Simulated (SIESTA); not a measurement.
Input and output of a self-consistent single point for the (001) slab of SrO (cut from a parent of space group no. 225; 8 atoms in the cell) (SIESTA)

Level of theory: GGA PBEsol, numerical atomic orbitals TZP, PseudoDojo PBEsol standard norm-conserving potentials (rewritten from UPF to PSML) run with SIESTA 5.4.2.

Input:

```
# files in the folder: O.psml Sr.psml (PseudoDojo PBEsol standard)
SystemName  SrO
SystemLabel siesta

NumberOfAtoms                8
NumberOfSpecies              2
%block ChemicalSpeciesLabel
  1 8 O
  2 38 Sr
%endblock ChemicalSpeciesLabel
LatticeConstant              1.0 Ang
%block LatticeVectors
     3.630428000    0.000000000    0.000000000
    -3.630428000    3.630428000    0.000000000
     0.000000000    0.000000000   21.701311000
%endblock LatticeVectors
AtomicCoordinatesFormat      Bohr
%block AtomicCoordinatesAndAtomicSpecies
    -3.430257318    3.430257318   18.079217250  1
     0.000000000    0.000000000   13.228076405  1
    -3.430257318    3.430257318   27.781457931  1
     0.000000000    0.000000000   22.930481124  1
     0.000000000    0.000000000   18.079217250  2
    -3.430257318    3.430257318   13.228076405  2
     0.000000000    0.000000000   27.781457931  2
    -3.430257318    3.430257318   22.930481124  2
%endblock AtomicCoordinatesAndAtomicSpecies

XC.functional                GGA
XC.authors                   PBEsol
PAO.BasisSize                TZP
PAO.EnergyShift              0.01 Ry
MeshCutoff                   350 Ry
%block kgrid.MonkhorstPack
    4   0   0  0.0
    0   4   0  0.0
    0   0   1  0.0
%endblock kgrid.MonkhorstPack
OccupationFunction           FD
ElectronicTemperature        0.05 eV

MaxSCFIterations             150
SCF.Mixer.Method             Broyden
SCF.Mixer.Weight             0.2
SCF.Mixer.History            6
SCF.DM.Tolerance             1.0E-04
Diag.ParallelOverK           true
WriteForces                  true
```

Output (repeated stretches shortened):

```
reinit: Reading from file input.fdf

reinit: System Name: SrO
reinit: System Label: siesta

coor:   Atomic-coordinates input format  =     Cartesian coordinates
coor:                                            (in Bohr units)

siesta: Atomic coordinates (Bohr) and species
siesta:     -3.43026   3.43026  18.07922  1        1
siesta:      0.00000   0.00000  13.22808  1        2
siesta:     -3.43026   3.43026  27.78146  1        3
siesta:      0.00000   0.00000  22.93048  1        4
siesta:      0.00000   0.00000  18.07922  2        5
siesta:     -3.43026   3.43026  13.22808  2        6
siesta:      0.00000   0.00000  27.78146  2        7
siesta:     -3.43026   3.43026  22.93048  2        8

siesta: System type = slab

initatomlists: Number of atoms, orbitals, and projectors:      8   108   124

siesta: ******************** Simulation parameters ****************************
redata: Spin configuration                          = none
redata: Time-Reversal Symmetry                      = T
redata: Number of Atomic Species                    =        2
redata: Mesh Cutoff                                 =   350.0000 Ry
redata: Net charge of the system                    =     0.0000 |e|
redata: Min. number of SCF Iter                     =        0
redata: Max. number of SCF Iter                     =      150
redata: SCF convergence failure will abort job
redata: SCF mix quantity                            = Hamiltonian
redata: Mix DM or H after convergence               =   F
redata: Recompute H after scf cycle                 =   F
redata: Mix DM in first SCF step                    =   T
redata: No kicks to SCF
redata: DM Mixing Weight for Kicks                  =     0.5000
redata: Require Harris convergence for SCF          =   F
redata: Harris energy tolerance for SCF             =     0.000100 eV
redata: Require DM convergence for SCF              =   T
   [... lines left out ...]
diag: Parallel distribution                         =     1 x     1
diag: Used triangular part                          = Lower
diag: Absolute tolerance                            =  0.100E-15
diag: Orthogonalization factor                      =  0.100E-05
diag: Memory factor                                 =  1.0000

superc: Internal auxiliary supercell:     9 x     5 x     1  =      45
superc: Number of atoms, orbitals, and projectors:    360   4860   5580

                        Single-point calculation

superc: Internal auxiliary supercell:     9 x     5 x     1  =      45
superc: Number of atoms, orbitals, and projectors:    360   4860   5580

outcell: Unit cell vectors (Ang):
        3.630428    0.000000    0.000000
       -3.630428    3.630428    0.000000
        0.000000    0.000000   21.701311

outcell: Cell vector modules (Ang)   :    3.630428    5.134201   21.701311
outcell: Cell angles (23,13,12) (deg):     90.0000     90.0000    135.0000
outcell: Cell volume (Ang**3)        :    286.0234
new_DM -- step:     1
Initializing Density Matrix...

Attempting to read DM from file... Failed...
DM filled with atomic data:

InitMesh: MESH = 40 x 60 x 288 = 691200
InitMesh: Mesh cutoff (required, used) =   350.000   419.388 Ry

stepf: Fermi-Dirac step function
        iscf     Eharris(eV)        E_KS(eV)     FreeEng(eV)     dDmax    Ef(eV) dHmax(eV)
   scf:    1    -5457.308629    -5504.852025    -5504.852025  4.300823 -7.726296 15.796767
   scf:    2    -5524.433176    -5516.279318    -5516.279318  1.913718 -4.985403  7.139021
   scf:    3    -5518.208995    -5518.560114    -5518.560114  1.961655 -4.004195  1.316761
   scf:    4    -5518.658945    -5518.726673    -5518.726673  0.541029 -4.407805  1.082314
   scf:    5    -5518.799530    -5518.768070    -5518.768070  0.125114 -4.098837  0.513808
   scf:    6    -5518.784291    -5518.780802    -5518.780802  0.121139 -3.819354  0.211179
   [... 2 lines left out ...]
   scf:    9    -5518.782955    -5518.782945    -5518.782945  0.005037 -3.812400  0.003355
   scf:   10    -5518.782949    -5518.782947    -5518.782947  0.001037 -3.810433  0.001375
   scf:   11    -5518.782947    -5518.782947    -5518.782947  0.000286 -3.809935  0.000703
   scf:   12    -5518.782947    -5518.782947    -5518.782947  0.000129 -3.809741  0.000381
   scf:   13    -5518.782947    -5518.782947    -5518.782947  0.000083 -3.809642  0.000318
SCF Convergence by DM+H criterion
max |DM_out - DM_in|         :     0.0000828484
max |H_out - H_in|      (eV) :     0.0003179306
SCF cycle converged after 13 iterations

Using DM_out to compute the final energy and forces

siesta: E_KS(eV) =            -5518.7829

siesta: E_KS - E_eggbox =     -5518.7829

siesta: Atomic forces (eV/Ang):
     1   -0.000000   -0.000000   -0.056343
     2    0.000000   -0.000000    0.183530
     3    0.000000   -0.000000   -0.183339
     4   -0.000000    0.000000    0.056142
     5   -0.000000    0.000000    0.017567
     6    0.000000   -0.000000   -0.510275
     7   -0.000000    0.000000    0.510675
     8   -0.000000   -0.000000   -0.017979
   Tot    0.000000   -0.000000   -0.000022
   Max    0.510675
   Res    0.157510    sqrt( Sum f_i^2 / 3N )
   Max    0.510675    constrained

Stress tensor Voigt[x,y,z,yz,xz,xy] (kbar):       -4.64       -4.66      -14.64        0.00       -0.00       -0.14
(Free)E + p*V (eV/cell)    -5517.3579
Target enthalpy (eV/cell)    -5518.7829

siesta: Program's energy decomposition (eV):
siesta: Ebs     =     -1128.700545
siesta: Eions   =      9269.318632
siesta: Ena     =      2574.190651
siesta: Ekin    =      2210.787718
siesta: Enl     =       272.978879
siesta: Eso     =         0.000000
siesta: Edftu   =         0.000000
siesta: DEna    =        47.315094
siesta: DUscf   =         5.504085
siesta: DUext   =         0.000000
siesta: Ex      =     -1255.574861
siesta: Ec      =      -104.665881
siesta: Exc     =     -1360.240742
siesta: Eharris =     -5518.782947
siesta: Etot    =     -5518.782947
siesta: FreeEng =     -5518.782947

siesta: Atomic forces (eV/Ang):
siesta:      1   -0.000000   -0.000000   -0.056343
siesta:      2    0.000000   -0.000000    0.183530
siesta:      3    0.000000   -0.000000   -0.183339
siesta:      4   -0.000000    0.000000    0.056142
siesta:      5   -0.000000    0.000000    0.017567
siesta:      6    0.000000   -0.000000   -0.510275
siesta:      7   -0.000000    0.000000    0.510675
siesta:      8   -0.000000   -0.000000   -0.017979
siesta: ----------------------------------------
siesta:    Tot    0.000000   -0.000000   -0.000022

siesta: Stress tensor (static) (eV/Ang**3):
siesta:    -0.002898   -0.000086    0.000000
siesta:    -0.000086   -0.002910    0.000000
siesta:    -0.000000    0.000000   -0.009138

siesta: Cell volume =        286.023441 Ang**3

siesta: Pressure (static):
siesta:                Solid            Molecule  Units
siesta:           0.00005426          0.00002104  Ry/Bohr**3
siesta:           0.00498219          0.00193186  eV/Ang**3
siesta:           7.98234167          3.09517547  kBar

siesta: Electric dipole (a.u.)  =   -0.000000   -0.000000   -0.000004
siesta: Electric dipole (Debye) =   -0.000000   -0.000000   -0.000011
```

The run converged in 13 iterations.

The starting cell has typed, rounded lattice constants, without a prior relaxation at this level. The slab is cut from that crystal, and its faces are unrelaxed. Its lattice was rescaled by up to half a per cent. Spin polarisation is off, though cut faces can carry moments; a gap of a slab can lie between surface states. Values carry the incompleteness of an atom-centred basis.

Cost on one core of a shared machine: roughly 60 s.
